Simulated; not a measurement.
# Point defect Os interstitial started as a split pair with Os in hcp Os

The numbers are results of PBE, PAW (plane waves to 420 eV), not measurements. Cell and caveats: 48-site cell; 4×4×4 shifted k-points; start: split with Os along <001>; not converged in cell size; the relaxation kept the symmetry of the starting site; relaxed from one start, so a lower configuration may exist; flagged in the runs: a host that isn't quite at rest in this cell.

Neighbours after relaxation, in Å: of the emptied site: Os 1.10, Os 1.10; of the Os atom: Os 2.21, Os 2.31, Os 2.33, Os 2.33; of the Os atom: Os 2.21, Os 2.31, Os 2.33, Os 2.33.

Formation energies E_f are those of the neutral cell. Chemical conditions: host crystal and elements as references (Δμ(Os) = 0.00 eV; only phases computed here count, gases as isolated molecules at 0 K). Reference phases: Os: hcp Os.

The name describes the start; the neighbours show where the atoms ended.

| charge | moment (μB) | largest move off a lattice site (Å) | E_f, host crystal and elements as references (eV) |
|---|---|---|---|
| 0 | not spin-polarised | 0.46 | 12.36 |

Flagged in the runs: a host that isn't quite at rest in this cell.
